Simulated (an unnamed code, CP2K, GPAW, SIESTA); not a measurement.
**One structure in several programs: Al₂CdS₄ (I-4, 7 atoms in the cell)**

Band-structure calculation.

```
CELL_PARAMETERS angstrom
     -2.79486     2.79486     5.08607
      2.79486    -2.79486     5.08607
      2.79486     2.79486    -5.08607
ATOMIC_POSITIONS crystal
  Al 0.75000 0.25000 0.50000
  Al 0.50000 0.50000 0.00000
  Cd 0.00000 0.00000 0.00000
  S  0.60110 0.14559 0.01519
  S  0.85441 0.86960 0.45551
  S  0.13040 0.58591 0.98481
  S  0.41409 0.39890 0.54449
```

Shared settings, as the unnamed code writes them: kpoints.mp_grid.grid = 6 6 6; scf.occupations.method = fixed. Potentials and cutoffs stand in the table.

```tsv
code	model	gap along the path (eV)	smallest direct gap (eV)	cutoff
CP2K	PBEsol, GPW, DZVP-MOLOPT-SR-GTH basis, GTH-PBE potentials (GTH_POTENTIALS)	2.66	2.77	grid 500 Ry
GPAW	PBEsol, GPAW PAW datasets PBEsol (made by gpaw-setup)	2.69	2.77	550 eV
unnamed code	PBEsol, PAW files made with PBE	2.70	2.77	420 eV
SIESTA	GGA PBEsol, numerical atomic orbitals DZP, PseudoDojo PBEsol standard norm-conserving potentials (rewritten from UPF to PSML)	2.91	3.01	grid 400 Ry
```

The spread over the programs that give each value: gap along the path within 0.25 eV; smallest direct gap within 0.24 eV.

CP2K and SIESTA use small atom-centred bases, whose incompleteness enters pressures, forces and empty levels differently from a plane-wave cutoff.

In the gap along the path, SIESTA stands apart from the plane-wave programs.

The starting cell comes from a database of computed structures (which also holds hypothetical and non-ambient phases and stackings), without a prior relaxation at this level.

Left out of this page: Quantum ESPRESSO (not drawn, or without a comparable value).

Keys are those of the unnamed code.
